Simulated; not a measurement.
Seebeck coefficient (μV/K, mean over directions) of n-type GeS (Pnma) against carrier density, the program with PBEsol+D3BJ, rigid bands. Computed gap 0.54 eV; densities at which minority carriers matter at this gap, or further valleys turn the trend, are left out. Conductivity mass 0.176 mₑ (harmonic mean over directions), N_c = 1.5e19 cm⁻³ at 300 K.

```tsv
electron density	300 K	500 K
3e18 cm⁻³	?	?
1e19 cm⁻³	?	-294
3e19 cm⁻³	-148	-204
1e20 cm⁻³	-72	-120
3e20 cm⁻³	-56	-103
1e21 cm⁻³	-50	-77
```

Some entries are withheld; supply them.


- 3e18 cm⁻³, 300 K: -338
- 3e18 cm⁻³, 500 K: -397
- 1e19 cm⁻³, 300 K: -237

Rigid bands with a gap fixed in temperature, one relaxation time for all states, no polarons or phonon drag, and whether or not such doping can be reached. Spin-orbit coupling is left out. Geometry: cell and atoms relaxed with PBEsol+D3(BJ).
